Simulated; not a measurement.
Worked example: self-consistent single point of ZrO2 (I4mm, 3 atoms in the cell) in the unnamed code.

Level of theory: PBE (plane waves, PAW; the unnamed code).

The change in words: lattice scaled by 0.98; kpoints.mp_grid.grid: 8 8 8 → 6 6 6. Reference geometry:
```yaml
crystal:
  lattice:
    - [0.00000, 2.55773, 2.55773]
    - [2.55773, 0.00000, 2.55773]
    - [2.55773, 2.55773, 0.00000]
  atoms:
    - { symbol: Zr, position: [0.00977, 0.00977, 0.99023] }
    - { symbol: O, position: [0.25000, 0.25000, 0.25000] }
    - { symbol: O, position: [0.75000, 0.75000, 0.75000] }
```

Reference input (self-consistent single point, DFT, PBE, plane waves, default PAW files): basis.ecutwfc = 420 eV; kpoints.mp_grid.grid = 8 8 8; hamiltonian.xc = pbe; hamiltonian.pseudopotentials = {kind: paw} (the program's default PAW files); scf.occupations.method = fermi_dirac; scf.occupations.width = 0.01 eV. This run's input differs from it in these lines:

Unnamed-code input:
```diff
@@ -3,5 +3,5 @@
   lattice:
-    - [0.000000, 2.557725, 2.557725]
-    - [2.557725, 0.000000, 2.557725]
-    - [2.557725, 2.557725, 0.000000]
+    - [0.000000, 2.506570, 2.506570]
+    - [2.506570, 0.000000, 2.506570]
+    - [2.506570, 2.506570, 0.000000]
   atoms:
@@ -13,3 +13,3 @@
 kpoints:
-  mp_grid: { grid: [8, 8, 8] }
+  mp_grid: { grid: [6, 6, 6] }
 hamiltonian:
```

Output (repeated stretches shortened):

```
SCF iter   1: F=—  HF=-5323.716005 eV  |F-HF|=—  |Δ(HF+E_count)|=         —  Δρ=2.27e-3  dr2=9.03e-4  ethr=1.77e-3  ⟨swp⟩=6.1  Hψ=2318  notcnv=0
all-band conjugate gradients solve this SCF's bands
preconditioner: auto → none
SCF iter   2: F=—  HF=-5323.715966 eV  |F-HF|=—  |Δ(HF+E_count)|=   3.87e-5  Δρ=1.41e-3  dr2=4.03e-4  ethr=3.76e-6  ⟨swp⟩=2.1  Hψ=1201  notcnv=0
SCF iter   3: F=—  HF=-5323.715927 eV  |F-HF|=—  |Δ(HF+E_count)|=   3.91e-5  Δρ=6.52e-4  dr2=2.36e-5  ethr=1.68e-6  ⟨swp⟩=2.0  Hψ=791  notcnv=0
SCF iter   4: F=—  HF=-5323.715961 eV  |F-HF|=—  |Δ(HF+E_count)|=   3.40e-5  Δρ=1.62e-4  dr2=1.51e-6  ethr=9.81e-8  ⟨swp⟩=2.0  Hψ=874  notcnv=0
iter 5 did not close the SCF: its close was put off for the readings that it lacked (scf_convergence_deferred on its scf_iter line)
SCF iter   5: F=-5323.715968 eV  HF=-5323.715967 eV  |F-HF|=7.73e-8  |Δ(HF+E_count)|=   6.36e-6  Δρ=1.83e-5  dr2=2.88e-8  ethr=6.28e-9  ⟨swp⟩=2.0  Hψ=840  notcnv=0
SCF iter   6: F=-5323.715968 eV  HF=-5323.715968 eV  |F-HF|=3.66e-9  |Δ(HF+E_count)|=   8.44e-8  Δρ=4.25e-6  dr2=1.32e-9  ethr=1.20e-10  ⟨swp⟩=2.6  Hψ=1682  notcnv=0
SCF 1 converged in 6 iterations: F = -5323.715968 eV  dr2 = 1.32e-9
Free energy (F): -5323.715968 eV
Internal energy: -5323.715968 eV  (E = F + TS)
E sigma→0 (E₀):  -5323.715968 eV
Fermi energy:    14.662085 eV
--- Forces (eV/Å), atoms counted from 1 ---
  atom   1  Zr     0.00000000     0.00000000    -0.35663813
  atom   2  O     -0.00000000    -0.00000000     0.17831826
  atom   3  O     -0.00000000     0.00000000     0.17831826
--- Stress (GPa, compression-positive) ---
       16.674199       0.000000       0.000000
        0.000000      16.674199       0.000000
        0.000000       0.000000      16.578336
  P = ⅓ Tr σ = 16.6422 GPa (166.422 kbar)
  The stress holds the Pulay correction. Without it, at fixed plane waves, as pw.x and ABINIT print it: P = 15.9082 GPa
```

The run converged in 6 iterations. Against the reference run the free energy goes up by 33.0 meV/atom, the pressure goes from 0.31 to 16.64 GPa, the largest force goes from 0.216 to 0.357 eV/Å and the gap on the mesh goes from 3.310 to 3.476 eV.

The starting cell has typed, rounded lattice constants, without a prior relaxation at this level. Its lattice was rescaled by up to half a per cent. The structure is cubic fluorite ZrO2, a high-temperature phase and not the monoclinic ground state. Its Zr atom was moved a little off its site on purpose, which lowers the symmetry to I4mm. For this run, on top of that: lattice scaled by 0.98. With a pressure of about 17 GPa the cell is away from its equilibrium volume at this level. The unnamed code's pressure includes its estimate of the finite-basis (Pulay) stress. Without the estimate this run gives 15.91 GPa.
